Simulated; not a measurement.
The parent structure is MoSi2 (space group I4/mmm, No. 139; a = 3.202 Å, c = 7.819 Å).

Computed with r2SCAN, spin-orbit coupling left out.

Base values:

```
Quantity              Result
-------------------  -------
Lattice parameter a  3.202 Å
```

Perturbation: cell and atoms relaxed at a pressure of 50 GPa.

What does the calculation give for the lattice parameter a after the change?

The lattice parameter a decreases by 0.1824 Å (3.202 Å → 3.019 Å).

Both cells are metallic in this calculation, and the final runs use a 14×14×14 k-mesh. Load acts through the strain it causes; cell and atoms are relaxed under it. No phonon test of stability was made. Competing high-pressure phases were not computed. The final runs are not spin-polarised.
